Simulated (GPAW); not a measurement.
Input and output of a self-consistent single point for InAgTe2 (I-42d, 8 atoms in the cell) (GPAW)

Method of the run: PBE, GPAW PAW datasets PBE (gpaw-data 1.0.1) (plane waves; GPAW).

Input:

```python
from ase import Atoms
from ase.units import GPa
from gpaw import GPAW, PW

atoms = Atoms(['In', 'In', 'Ag', 'Ag', 'Te', 'Te', 'Te', 'Te'],
              cell=[[-3.222560, 3.222560, 6.373743],
                    [3.222560, -3.222560, 6.373743],
                    [3.222560, 3.222560, -6.373743]],
              positions=[[0.000000, 0.000000, 6.373743],
                         [3.222560, 0.000000, 3.186872],
                         [0.000000, 0.000000, 0.000000],
                         [-0.000000, 3.222560, 3.186872],
                         [1.587755, 1.611280, 1.593436],
                         [-1.611280, 1.634805, 4.780307],
                         [1.634805, 1.611280, 7.967179],
                         [4.833840, 1.587755, -1.593436]],
              pbc=True)

calc = GPAW(mode=PW(600),
            xc='PBE',
            kpts=(5, 5, 5),
            occupations={'name': 'methfessel-paxton', 'width': 0.136, 'order': 1},
            nbands=-4,
            convergence={'bands': -2},
            symmetry={'symmorphic': False, 'tolerance': 0.0005},
            maxiter=100)

atoms.calc = calc

energy = atoms.get_potential_energy()
print('Energy (eV):', round(energy, 6))
forces = atoms.get_forces()
print('Forces (eV/Ang):')
print(forces.round(5))
stress = atoms.get_stress()
print('Stress (GPa, Voigt):', (stress / GPa).round(4))
```

Output (repeated stretches shortened):

```
Input parameters:
  convergence: {bands: -2}
  kpts: [5 5 5]
  maxiter: 100
  mode: {ecut: 600.0,
         name: pw}
  nbands: -4
  occupations: {name: methfessel-paxton,
                order: 1,
                width: 0.136}
  symmetry: {symmorphic: False,
             tolerance: 0.0005}
  xc: PBE

species:
  In:
    name: Indium
    Z: 49.0
    valence: 13
    core: 36
    charge: 0.0
    file: In.PBE.gz

    # Using partial waves for In as LCAO basis

  Ag:
    name: Silver
    Z: 47.0
    valence: 17
    core: 30
    charge: 0.0
    file: Ag.PBE.gz

    # Using partial waves for Ag as LCAO basis

  Te:
    name: Tellurium
    Z: 52.0
    valence: 6
    core: 46
    charge: 0.0
    file: Te.PBE.gz

    # Using partial waves for Te as LCAO basis

Reference energy: -1348309.225763  # eV

Spin-paired calculation

Convergence criteria:
 Maximum [total energy] change in last 3 cyles: 0.0005 eV / valence electron
 Maximum integral of absolute [dens]ity change: 0.0001 electrons / valence electron
 Maximum integral of absolute [eigenst]ate change: 4e-08 eV^2 / valence electron
 Maximum number of scf [iter]ations: 100

Symmetries present (total): 8
Symmetries with fractional translations: 4
125 k-points: 5 x 5 x 5 Monkhorst-Pack grid
18 k-points in the irreducible part of the Brillouin zone
       k-points in crystal coordinates                weights
   0:     0.00000000    0.00000000    0.00000000          1/125
   1:     0.20000000   -0.20000000    0.00000000          4/125
   2:     0.20000000   -0.20000000    0.20000000          4/125
   [... 7 lines left out ...]
          ...
  17:     0.40000000    0.40000000    0.40000000          8/125

Wave functions: Plane wave expansion
  Cutoff energy: 600.000 eV
  Number of coefficients (min, max): 8806, 8854
  Pulay-stress correction: 0.000000 eV/Ang^3 (de/decut=0.000000)

Occupation numbers: Methfessel-Paxton:
  width: 0.1360  # eV
  order: 1

Eigensolver

Densities:
  Coarse grid: 48*48*48 grid
  Fine grid: 96*96*96 grid
  Total Charge: 0.000000

Density mixing:
  Method: separate
  Backend: pulay
  Linear mixing parameter: 0.05
  old densities: 5
  Damping of long wavelength oscillations: 50

Hamiltonian:
  XC and Coulomb potentials evaluated on a 96*96*96 grid
  External potential:
    NoExternalPotential

XC parameters: PBE with 2 nearest neighbor stencil

Number of atoms: 8
Number of atomic orbitals: 58
Number of bands in calculation: 46
Number of valence electrons: 84
Bands to converge: 44

Density initialized from atomic densities
  46 bands from LCAO basis set

Atomic positions and initial magnetic moments

Positions:
   0 In     0.000000    0.000000    6.373743    ( 0.0000,  0.0000,  0.0000)
   1 In     3.222560    0.000000    3.186872    ( 0.0000,  0.0000,  0.0000)
   2 Ag     0.000000    0.000000    0.000000    ( 0.0000,  0.0000,  0.0000)
   3 Ag    -0.000000    3.222560    3.186872    ( 0.0000,  0.0000,  0.0000)
   4 Te     1.587755    1.611280    1.593436    ( 0.0000,  0.0000,  0.0000)
   5 Te    -1.611280    1.634805    4.780307    ( 0.0000,  0.0000,  0.0000)
   6 Te     1.634805    1.611280    7.967179    ( 0.0000,  0.0000,  0.0000)
   7 Te     4.833840    1.587755   -1.593436    ( 0.0000,  0.0000,  0.0000)

Unit cell:
           periodic     x           y           z      points  spacing
  1. axis:    yes   -3.222560    3.222560    6.373743    48     0.1198
  2. axis:    yes    3.222560   -3.222560    6.373743    48     0.1198
  3. axis:    yes    3.222560    3.222560   -6.373743    48     0.0949

  Lengths:   7.835457   7.835457   7.835457
  Angles:  131.429573 131.429573  71.131461

Effective grid spacing dv^(1/3) = 0.1338

     iter     time        total  log10-change:
                         energy   eigst   dens
iter:   1 --:--:--   -26.930952   -0.10
iter:   2 --:--:--   -26.842956   -1.28  -1.38
iter:   3 --:--:--   -26.414974   -1.35  -1.40
iter:   4 --:--:--   -26.546131   -1.92  -1.65
iter:   5 --:--:--   -26.645522   -1.39  -1.79
iter:   6 --:--:--   -26.405877   -2.16  -2.16
iter:   7 --:--:--   -26.415415   -2.34  -2.43
iter:   8 --:--:--   -26.392284c  -2.93  -2.51
iter:   9 --:--:--   -26.392119c  -4.05  -2.90
iter:  10 --:--:--   -26.395286c  -3.56  -2.93
iter:  11 --:--:--   -26.391631c  -3.85  -2.98
iter:  12 --:--:--   -26.391618c  -4.88  -3.41
iter:  13 --:--:--   -26.393182c  -4.08  -3.46
iter:  14 --:--:--   -26.391912c  -3.83  -3.26
iter:  15 --:--:--   -26.391643c  -5.39  -3.53
iter:  16 --:--:--   -26.391608c  -5.61  -3.99
iter:  17 --:--:--   -26.391610c  -6.68  -4.19c
iter:  18 --:--:--   -26.391609c  -6.47  -4.32c
iter:  19 --:--:--   -26.391608c  -7.19  -4.65c
iter:  20 --:--:--   -26.391609c  -7.47c -4.77c

Converged after 20 iterations.

Dipole moment: (0.958328, -0.958328, 0.000006) |e|*Ang

Energy contributions relative to reference atoms: (reference = -1348309.225763)

Kinetic:        +68.550428
Potential:      -67.204788
External:        +0.000000
XC:             -28.926659
Entropy (-ST):   +0.001220
Local:           +1.188597
SIC:             +0.000000
--------------------------
Free energy:    -26.391202
Extrapolated:   -26.391609

Showing only first 2 kpts
 Kpt  Band  Eigenvalues  Occupancy
  0    40      4.27952    2.02253
  0    41      4.35908    1.50388
  0    42      4.57478   -0.07028
  0    43      6.34723   -0.00000

  1    40      3.82360    2.00000
  1    41      4.17146    2.03764
  1    42      5.67379   -0.00000
  1    43      6.38239   -0.00000

Fermi level: 4.40182

Gap: 0.216 eV
Transition (v -> c):
  (s=0, k=0, n=41, [0.00, 0.00, 0.00]) -> (s=0, k=0, n=42, [0.00, 0.00, 0.00])
No difference between direct/indirect transitions
Energy (eV): -26.391609

Forces in eV/Ang:
  0 In    0.00000    0.00000    0.00000
  1 In    0.00000    0.00000    0.00000
  2 Ag    0.00000    0.00000    0.00000
  3 Ag    0.00000    0.00000    0.00000
  4 Te   -0.14837    0.00000    0.00000
  5 Te   -0.00000    0.14837    0.00000
  6 Te    0.14837   -0.00000    0.00000
  7 Te    0.00000   -0.14837    0.00000

Stress tensor:
    -0.013782    -0.000000    -0.000000
    -0.000000    -0.013782     0.000000
    -0.000000     0.000000    -0.013335
Stress (GPa, Voigt): [-2.2081 -2.2081 -2.1366  0.     -0.     -0.    ]
```

The run converged in 20 iterations. GPAW prints stress with tension positive.

The starting cell comes from a database of computed structures (which also holds hypothetical and non-ambient phases and stackings), without a prior relaxation at this level. Its lattice was rescaled by a random factor within 2.5 % of one. Spin-orbit coupling is off. The 84 valence electrons fill 42 bands, and on this mesh a gap of 0.216 eV at Γ parts them from the empty ones. The partly filled levels at Γ come from the smearing, whose width of 0.136 eV is large against this gap, and are no sign of a metal.

Cost on one core of a shared machine: roughly 3 min.
